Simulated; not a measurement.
Several settings converged on Na3BrO (Pm-3m, 5 atoms in the cell)

```yaml
crystal:
  lattice:
    - [4.51046, 0.00000, 0.00000]
    - [0.00000, 4.51046, 0.00000]
    - [0.00000, 0.00000, 4.51046]
  atoms:
    - { symbol: Na, position: [0.00000, 0.50000, 0.50000] }
    - { symbol: Na, position: [0.50000, 0.00000, 0.50000] }
    - { symbol: Na, position: [0.50000, 0.50000, 0.00000] }
    - { symbol: Br, position: [0.00000, 0.00000, 0.00000] }
    - { symbol: O, position: [0.50000, 0.50000, 0.50000] }
```

Base method: LDA (PW92), default PAW files made with PBE (plane waves).

Base settings: basis.ecutwfc = 420 eV; kpoints.mp_grid.grid = 6 6 6; hamiltonian.xc = lda; hamiltonian.pseudopotentials = {kind: paw} (the program's default PAW files); scf.occupations.method = fermi_dirac; scf.occupations.width = 0.02 eV.

The count of work is k-points × plane waves × bands × iterations; it is no time. Core times come from one kind of shared machine, to one figure; runs under 30 s give none.

**Zone-centre phonons against the cutoff**

In this ladder: scf.occupations.method = fixed; scf.occupations.width = default; phonons.method = dfpt; phonons.dielectric = true; phonons.rigid_motions = translations.

The mesh stays at the base's, so the ladder's end is converged at best in this setting alone.

Frequencies are those of the unrelaxed cell, without the LO-TO term of polar crystals.

Only quantities that move along the ladder and can be compared are tabulated.

ε∞ and Born charges come from denser meshes that the program picks itself. The largest Born charge, here and below, is oxygen's; it is negative, and its magnitude is given.

| basis.ecutwfc | highest zone-centre frequency (cm⁻¹) | lowest optical frequency (cm⁻¹) | largest Born charge (mean of the diagonal) (e) | core time / last (rough) |
|---|---|---|---|---|
| 210 eV | 404.3 | 83.3 | 1.880 | 0.4 |
| 250 eV | 327.6 | 80.0 | 1.907 | 0.3 |
| 295 eV | 362.9 | 82.8 | 1.889 | 0.4 |
| 355 eV | 371.3 | 82.7 | 1.896 | 0.4 |
| 420 eV | 370.0 | 82.5 | 1.897 | 0.6 |
| 505 eV | 370.2 | 82.6 | 1.897 | 0.7 |
| 630 eV | 370.2 | 82.6 | 1.897 | 1 |

Coarsest basis.ecutwfc that holds the largest Born charge (mean of the diagonal) within 0.005 e of the last step, with all finer ones: 355 eV, at about 0.4 of the last step's time; the step before is off by 0.008 e.

Coarsest basis.ecutwfc that holds the lowest optical frequency within 1 cm⁻¹ of the last step, with all finer ones: 295 eV, at about 0.4 of the last step's time; the step before is off by 2.6 cm⁻¹.

Coarsest basis.ecutwfc that holds the highest zone-centre frequency within 1 cm⁻¹ of the last step, with all finer ones: 420 eV; the step before is off by 1.1 cm⁻¹.

**The dielectric constant against the mesh**

In this ladder: scf.occupations.method = fixed; scf.occupations.width = default; dielectric = true; dielectric.field_mesh = kpoints.

Only quantities that move along the ladder and can be compared are tabulated.

```tsv
kpoints.mp_grid.grid	largest Born charge (mean of the diagonal) (e)	mean ε∞	core time / last (rough)
2 2 2	1.882	3.183	–
3 3 3	1.893	3.250	–
4 4 4	1.897	3.280	–
5 5 5	1.898	3.293	–
6 6 6	1.898	3.298	–
7 7 7	1.898	3.300	–
9 9 9	1.898	3.301	0.4
11 11 11	1.898	3.301	0.7
13 13 13	1.898	3.301	1
```

Coarsest kpoints.mp_grid.grid that holds the mean ε∞ within 0.1 of the last step, with all finer ones: 3 3 3; the step before is off by 0.12.

Coarsest kpoints.mp_grid.grid that holds the largest Born charge (mean of the diagonal) within 0.01 e of the last step, with all finer ones: 3 3 3; the step before is off by 0.016 e.

**The size of a vacancy's supercell**

On Na₃BrO (Pm-3m, 10 atoms in the cell), and larger cells.

Steps: 2 x 1 x 1 supercell, one Na atom taken out, nothing relaxed; 2 x 2 x 1 supercell, one Na atom taken out, nothing relaxed; and so on, with the mesh thinned in proportion.

Only quantities that move along the ladder and can be compared are tabulated.

```tsv
atoms	energy of the cell with the vacancy less the whole one (holds the removed atom on the program's zero: only its change counts) (eV)	count of work / last
10	1470.214	0.080
20	1470.301	0.22
40	1470.185	0.30
60	1470.178	1.0
```

Smallest size that holds the energy of the cell with the vacancy less the whole one (holds the removed atom on the program's zero: only its change counts) within 0.02 eV of the last step, with all finer ones: 40, at 0.30 of the last step's count of work; the step before is off by 0.12 eV.

On the base run: the starting cell comes from a database of computed structures (which also holds hypothetical and non-ambient phases and stackings), without a prior relaxation at this level. Its lattice was rescaled by up to half a per cent.

Left out of this page: 1 run of the series stopped by limits of time or memory.

Keys are those of the program.
